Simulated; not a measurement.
Take BaTiO3 in the cubic perovskite structure (space group Pm-3m, No. 221; a = 3.9699 Å) as the base.

One thing is altered: cell and atoms relaxed at a pressure of 45 GPa.

Levels (PAW): PBEsol (420 eV, without spin-orbit coupling); r2SCAN (500 eV, no spin-orbit coupling); HSE06 (420 eV, spin-orbit coupling left out).

One geometry, relaxed with PBEsol, under each level:

```csv
level,band gap,lowest conduction level above the VBM at special points,pressure
PBEsol,1.95 eV,Γ 1.95 eV; X 2.15 eV; M 4.47 eV; R 5.39 eV,450.0 kbar
r2SCAN,2.44 eV,Γ 2.44 eV; X 2.63 eV; M 4.86 eV; R 5.81 eV,518.4 kbar
HSE06,(withheld),(withheld),–
```

Q: Give the withheld HSE06 results.

A: 
- HSE06, band gap: 3.49 eV
- HSE06, lowest conduction level above the VBM at special points: Γ 3.49 eV; X 3.72 eV; M 6.21 eV

Single points use the geometry relaxed with PBEsol. Their cutoffs differ, which shifts pressures a little. Load acts through the strain it causes; cell and atoms are relaxed under it. No phonon test of stability was made. Competing high-pressure phases were not computed. The final runs are not spin-polarised. Many cubic perovskites are stable only at high temperature; tilts and polar distortions were not tested. This is not the structure that BaTiO3 has at room temperature and ambient pressure.
